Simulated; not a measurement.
(Al,Ga)(P,As) alloys, zinc blende start, 32-atom cells

Cells and atoms relaxed. Order is of the mixed sites (0 random, negative unlike neighbours favoured); cells of high symmetry are ordered arrangements. Sheared cells and those that changed their type are left out. Enthalpies are against end members in the zinc blende type.

Level of theory: PBE (plane waves to 420 eV, PAW). No spin–orbit coupling; PBE gaps are too small against experiment.

| site fractions | space group | order in the first shell | volume (Å³/atom) | mixing enthalpy (meV a site of the first mixed sublattice) | PBE gap (eV) |
|---|---|---|---|---|---|
| (1) Al 0.375, Ga 0.625, P 0.500, As 0.500 | P1 | -0.07 | 22.19 | 16 | 1.32 |
| (2) Al 0.375, Ga 0.625, P 0.750, As 0.250 | P1 | -0.07 | 21.51 | 18 | 1.44 |
| (3) Al 0.438, Ga 0.562, P 0.438, As 0.562 | P1 | -0.06 | 22.35 | 16 | 1.34 |
| (4) Al 0.438, Ga 0.562, P 0.438, As 0.562 | P1 | -0.02 | 22.36 | 15 | 1.33 |
| (5) Al 0.438, Ga 0.562, P 0.438, As 0.562 | P1 | -0.27 | 22.35 | 22 | 1.22 |
| (6) Al 0.438, Ga 0.562, P 0.438, As 0.562 | P1 | -0.02 | 22.36 | 14 | 1.35 |
| (7) Al 0.562, Ga 0.438, P 0.562, As 0.438 | P1 | -0.06 | 22.00 | 21 | 1.44 |
